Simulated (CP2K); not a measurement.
# Variants of one calculation on ScRu3 (P1, 4 atoms in the cell)

```
ScRu3
1.0
    3.93844     0.00000     0.00000
    0.00000     3.93844     0.00000
    0.00000     0.00000     3.93844
Sc Ru
1 3
Direct
  0.99987   0.00404   0.00421
  0.99939   0.49985   0.49146
  0.49985   0.00286   0.50013
  0.50088   0.49325   0.00420
```

Base run A: LDA (Pade form), GPW, DZVP-MOLOPT-SR-GTH basis, GTH-PADE potentials (GTH_POTENTIALS) (CP2K), self-consistent single point.

Its settings: CUTOFF = 600 Ry; REL_CUTOFF = 50 Ry; SMEAR/METHOD = FERMI_DIRAC; ELECTRONIC_TEMPERATURE = 1160.45 K; KPOINTS/SCHEME = MONKHORST-PACK 5 5 5; XC_FUNCTIONAL = PADE; Sc/BASIS_SET = DZVP-MOLOPT-SR-GTH; Sc/POTENTIAL = GTH-PADE-q11; Ru/BASIS_SET = DZVP-MOLOPT-SR-GTH; Ru/POTENTIAL = GTH-PADE-q16; METHOD = GPW; EPS_DEFAULT = 1e-10; NGRIDS = 5; SCF_GUESS = ATOMIC; EPS_SCF = 1e-06; MAX_SCF = 100; ADDED_MOS = 10; MIXING/METHOD = BROYDEN_MIXING; MIXING/ALPHA = 0.2; MIXING/NBUFFER = 10.

The starting cell comes from a database of computed structures (which also holds hypothetical and non-ambient phases and stackings), without a prior relaxation at this level. Its atoms were displaced at random from the sites of space group no. 221. Spin polarisation is off. Values carry the incompleteness of an atom-centred basis. In the base run, with a pressure of about -26 GPa the cell is away from its equilibrium volume at this level.

ΔF is the free energy per atom less that of run A. Absolute energies have different zeros for different potentials, functionals, Hubbard and dispersion terms and are not compared across them.

Run A gave: pressure (GPa) -25.81; largest force (eV/Å) 0.409; k-points 63; basis size 104.

Runs:
- B: KPOINTS/SCHEME: MONKHORST-PACK 5 5 5 → MONKHORST-PACK 4 4 4; GAMMA_CENTERED: default → T
- C: FULL_GRID: default → T
- D: SMEAR/METHOD: FERMI_DIRAC → METHFESSEL_PAXTON; ELECTRONIC_TEMPERATURE: 1160.45 K → default; KPOINTS/SCHEME: MONKHORST-PACK 5 5 5 → MONKHORST-PACK 4 4 4; SIGMA: default → 0.1 eV; GAMMA_CENTERED: default → T
- E: lattice scaled by 1.03
- F: SMEAR/METHOD: FERMI_DIRAC → METHFESSEL_PAXTON; ELECTRONIC_TEMPERATURE: 1160.45 K → default; SIGMA: default → 0.8 eV
- G: ADDED_MOS: 10 → 64
- H: EPS_SCF: 1e-06 → 0.1
- I: EPS_SCF: 1e-06 → 1e-08
- J: MIXING/ALPHA: 0.2 → 0.1
- K: USE_FINER_GRID: default → T
- L: Sc/BASIS_SET: DZVP-MOLOPT-SR-GTH → SZV-MOLOPT-SR-GTH; Ru/BASIS_SET: DZVP-MOLOPT-SR-GTH → SZV-MOLOPT-SR-GTH

What does run F change against A?

The free energy goes up by 16.3 meV/atom, the pressure hardly changes (-25.81 to -25.87 GPa) and the largest force goes from 0.409 to 0.422 eV/Å.

What does run L change against A?

The free energy rises by 2.38 eV/atom, the pressure goes from -25.81 to -7.74 GPa and the largest force goes from 0.409 to 0.335 eV/Å.

```
run  ΔF (meV/atom)  pressure (GPa)  largest force (eV/Å)  k-points  basis size
---  -------------  --------------  --------------------  --------  ----------
A             0.00          -25.81                 0.409        63         104
B             15.2          -25.51                 0.425        36         104
C             0.00          -25.81                 0.409       125         104
D             43.8          -25.96                 0.434        36         104
E            304.1          -40.77                 0.265        63         104
F             16.3          -25.87                 0.422        63         104
G             0.00          -25.81                 0.409        63         104
H             1.70          -24.89                 0.413        63         104
I             0.00          -25.81                 0.409        63         104
J             0.00          -25.81                 0.409        63         104
K             0.00          -25.81                 0.409        63         104
L           2381.4           -7.74                 0.335        63          40
```
